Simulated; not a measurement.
# SrTiO3, response to strain

Consider SrTiO₃ in the cubic perovskite structure (space group Pm-3m, No. 221; a = 3.8542 Å). Axes: x, y, z lie along the cube axes.

Strains are applied to the cell and any free atomic positions relax.

Calculations: LDA (PAW; 420 eV plane waves; no spin-orbit coupling).

Candidates:
(a) uniaxial strain ε_zz = −3.00 %
(b) uniaxial strain ε_zz = −1.20 %
(c) uniaxial strain ε_zz = −0.60 %
(d) uniaxial strain ε_zz = −2.40 %
(e) uniaxial strain ε_zz = −1.80 %

Notes on the quantities. energy relative to the base: free energy F.

Order them by energy relative to the base, lowest first.

(c) uniaxial strain ε_zz = −0.60 % (+0.5 meV/atom), (b) uniaxial strain ε_zz = −1.20 % (+2.0 meV/atom), (e) uniaxial strain ε_zz = −1.80 % (+4.7 meV/atom), (d) uniaxial strain ε_zz = −2.40 % (+8.5 meV/atom), (a) uniaxial strain ε_zz = −3.00 % (+14 meV/atom)

Whether these cells are dynamically stable was not tested. All final runs are without spin polarisation. Many cubic perovskites are stable only at high temperature; tilts and polar distortions were not tested.
